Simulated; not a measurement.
SrRuO3, pressure series

The reference is SrRuO3 (space group I4/mcm, No. 140; a = 5.482 Å, c = 7.903 Å; ferromagnetic; a cell from a computed database, its experimental status unchecked).

Cell and atoms are relaxed at each pressure.

The values are results of PBEsol, no spin-orbit coupling, not measurements.

Notes on the quantities. enthalpy: H = E + PV relative to the base's energy.

```csv
change,enthalpy,largest site moment,density
base,–,0.83 μB,6.62 g/cm³
pressure −2 GPa,-0.15 eV/atom,0.86 μB,6.55 g/cm³
pressure −1 GPa,-0.07 eV/atom,0.85 μB,6.58 g/cm³
pressure 0.3 GPa,+0.02 eV/atom,0.83 μB,6.63 g/cm³
pressure 0.7 GPa,+0.05 eV/atom,0.83 μB,…
pressure 1.5 GPa,+0.11 eV/atom,0.81 μB,6.67 g/cm³
pressure 3 GPa,+0.22 eV/atom,0.80 μB,6.72 g/cm³
pressure 5 GPa,+0.37 eV/atom,0.77 μB,6.79 g/cm³
pressure 7.5 GPa,+0.55 eV/atom,0.74 μB,6.87 g/cm³
pressure 10 GPa,+0.72 eV/atom,0.71 μB,6.95 g/cm³
```

Problem. Fill in the withheld entries from the trend.

Solution. 
- pressure 0.7 GPa, density: 6.64 g/cm³

Other magnetic orders, which the real material may have, were not ruled out. Load acts through the strain it causes; cell and atoms are relaxed under it. Stability against distortions was not tested. No other phases were tried under pressure. No Hubbard U is applied, and correlation can decide whether such a compound is a metal.
